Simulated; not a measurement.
Take SnS2 in the CdI2 type structure (space group P-3m1, No. 164; a = 3.669 Å, c = 5.808 Å; layered, stacked along the Cartesian z axis) as the base.

Calculations: PBE-D3(BJ)/PAW, no spin-orbit coupling, earlier PAW set.

For the base:

- Band gap = 1.27 eV

The change: the layers are restacked (two layers a cell, second turned by 180° and not shifted, start P6_3/mmc; a/√3 is a third of the long diagonal of a hexagonal layer's cell, and shifts in brackets are in units of the in-plane vectors) and relaxed.

Starting cell:

```xyz
6
Lattice="-1.8347 -3.1778 0.0000 -1.8347 3.1778 0.0000 0.0000 0.0000 -11.6153" Properties=species:S:1:pos:R:3 pbc="T T T"
S     -1.8347    -1.0593     0.0000
Sn     0.0000     0.0000   -10.1369
S     -1.8347     1.0593    -8.6586
S     -1.8347     1.0593    -5.8076
Sn     0.0000     0.0000    -4.3293
S     -1.8347    -1.0593    -2.8510
```

What does the calculation give for the gap character and band gap after the change?

The gap character (in this cell's own zone, which can be folded) comes out as indirect, K–Γ (40 % along) → M; the band gap rises by 0.03 eV (1.27 eV → 1.30 eV).

The base's conduction-band edge was read at a point of the 10 × 10 × 6 k-mesh off the symmetry lines, so its true gap may be slightly smaller and the rise larger: the sampling error can be as large as the 0.03 eV. Gaps are Kohn–Sham eigenvalue differences; semilocal functionals usually give less than the measured gap. The restacked cell kept its starting symmetry, with S atoms directly over S atoms across the gap between layers, and lies higher in energy than the base; it is a hypothetical stacking that may slide to a lower one. No phonon test of stability was made. Labels are those of the standard path for the cell's own space group.
